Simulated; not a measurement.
**AlSb, response to strain**

The reference is AlSb in the zinc blende structure (space group F-43m, No. 216; a = 6.226 Å). Axes: x, y, z lie along the cube axes.

Strains are applied to the cell and any free atomic positions relax; under biaxial strain the out-of-plane vector relaxes too.

The values are results of PBE, no SOC, not measurements.

Candidates:
(a) uniaxial strain ε_yy = −1.06 %
(b) isotropic strain −2.07 %
(c) biaxial strain +4.28 %, plane normal [001], relaxed out of plane
(d) tensor shear ε_yz = +1.20 %

Notes on the quantities. energy relative to the base: free energy F.

Order them by energy relative to the base, highest first.

(c) biaxial strain +4.28 %, plane normal [001], relaxed out of plane (+25 meV/atom), (b) isotropic strain −2.07 % (+19 meV/atom), (d) tensor shear ε_yz = +1.20 % (+2.0 meV/atom), (a) uniaxial strain ε_yy = −1.06 % (+0.8 meV/atom)

Whether these cells are dynamically stable was not tested.
